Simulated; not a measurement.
MoS2, response to strain

Consider MoS$_{2}$ (space group P6_3/mmc, No. 194; layered, stacked along the Cartesian z axis).

```
CELL_PARAMETERS angstrom
      3.14934     0.00000     0.00000
     -1.57467     2.72741     0.00000
      0.00000     0.00000    12.08946
ATOMIC_POSITIONS crystal
  Mo 0.66667 0.33333 0.75000
  Mo 0.33333 0.66667 0.25000
  S  0.66667 0.33333 0.37952
  S  0.33333 0.66667 0.87952
  S  0.33333 0.66667 0.62048
  S  0.66667 0.33333 0.12048
```

Cartesian axes are those of the cell as printed.

Strains are applied to the cell and any free atomic positions relax.

Level of theory: PBE-D3(BJ), no SOC.

Notes on the quantities. energy relative to the base: free energy F; pressure: mean of the normal stresses, compression positive.

```tsv
variant	largest internal atomic displacement	energy relative to the base	pressure	volume per atom
base	–	0 meV/atom	0.00 GPa	17.31 Å³
tensor shear ε_xz = +1.00 %	0.030 Å	+0.4 meV/atom	0.02 GPa	17.31 Å³
tensor shear ε_xz = +1.67 %	0.053 Å	+1.2 meV/atom	0.07 GPa	17.30 Å³
tensor shear ε_xz = +0.33 %	–	0.0 meV/atom	0.00 GPa	17.31 Å³
tensor shear ε_xz = +0.67 %	0.019 Å	+0.2 meV/atom	0.01 GPa	17.31 Å³
tensor shear ε_xz = +2.00 %	0.063 Å	+1.7 meV/atom	0.11 GPa	17.30 Å³
tensor shear ε_xz = +1.33 %	0.041 Å	+0.8 meV/atom	0.04 GPa	17.30 Å³
```

No phonon test of stability was made.
